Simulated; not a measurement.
## SiC, response to strain

Base system: SiC in the wurtzite structure (space group P6_3mc, No. 186; a = 3.092 Å, c = 5.074 Å). Axes: x lies along a and z along c of the hexagonal cell.

Strains are applied to the cell and any free atomic positions relax; under biaxial strain the out-of-plane vector relaxes too.

All numbers come from PBE/PAW, without spin-orbit coupling.

Notes on the quantities. in-plane stress: mean in-plane stress (compression positive).

| change | electron mass | out-of-plane strain | band gap | in-plane stress | width of the top valence band |
|---|---|---|---|---|---|
| base | 0.27 mₑ along c, 0.44 mₑ across (at K) | – | 2.31 eV | – | 3.84 eV |
| biaxial strain −3.00 %, plane normal [001], relaxed out of plane | 0.27 mₑ out of plane, 0.42 mₑ in plane (at K) | +0.61 % | 1.89 eV | +19.8 GPa | 4.23 eV |
| biaxial strain −2.40 %, plane normal [001], relaxed out of plane | 0.27 mₑ out of plane, 0.43 mₑ in plane (at K) | +0.48 % | 1.98 eV | +15.5 GPa | 4.14 eV |
| biaxial strain −1.80 %, plane normal [001], relaxed out of plane | 0.27 mₑ out of plane, 0.43 mₑ in plane (at K) | +0.36 % | 2.07 eV | +11.3 GPa | 4.04 eV |
| biaxial strain −1.20 %, plane normal [001], relaxed out of plane | 0.27 mₑ out of plane, 0.43 mₑ in plane (at K) | +0.24 % | 2.15 eV | +7.4 GPa | 3.95 eV |
| biaxial strain −0.60 %, plane normal [001], relaxed out of plane | 0.27 mₑ out of plane, 0.46 mₑ in plane (at K) | +0.12 % | 2.23 eV | +3.6 GPa | 3.90 eV |

Masses are band curvatures over ±0.01 Å⁻¹ around the edge. The in-plane mass of 0.46 mₑ at −0.60 % stands off the otherwise smooth trend and is probably numerical scatter, so small changes in this mass should not be read as an effect of strain. Stability against distortions was not tested.
